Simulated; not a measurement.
Take an ordered model of ZnInGaO$_{4}$ (space group R3m, No. 160) as the base; in the real crystal, Ga and Zn share one kind of site at random.

```
CELL_PARAMETERS angstrom
      1.65535     0.95571     8.58736
     -1.65535     0.95571     8.58736
      0.00000    -1.91143     8.58736
ATOMIC_POSITIONS crystal
  In 0.99693 0.99693 0.99693
  Ga 0.21290 0.21290 0.21290
  Zn 0.78126 0.78126 0.78126
  O  0.13651 0.13651 0.13651
  O  0.87897 0.87897 0.87897
  O  0.28863 0.28863 0.28863
  O  0.70480 0.70480 0.70480
```

Cartesian axes are those of the cell as printed.

Level of theory: r2SCAN/PAW, no spin-orbit coupling.

Before the change:

| Item | Result |
|---|---|
| Valence-band top at Γ | 0.00, 0.00, -0.60 eV |
| Volume per atom | 11.64 Å³ |
| Pressure | 0.00 GPa |

The change: biaxial strain +0.38 %, plane normal [001], relaxed out of plane (Cartesian); the in-plane lattice is clamped, the cell height along the normal and the atoms are free.

Q: What happens to the valence-band top at Γ?

A: The valence-band top at Γ (three highest levels, from the VBM) becomes 0.00, 0.00, -0.59 eV (base: 0.00, 0.00, -0.60 eV).

Q: What happens to the volume per atom?

A: The volume per atom goes up by 0.05 Å³ (11.64 Å³ → 11.69 Å³).

Q: Estimate the effect on the pressure.

A: The pressure (mean of the normal stresses, compression positive) goes from zero to -0.72 GPa.

The levels and masses belong to the bands next to the band gap. Stability against distortions was not tested.
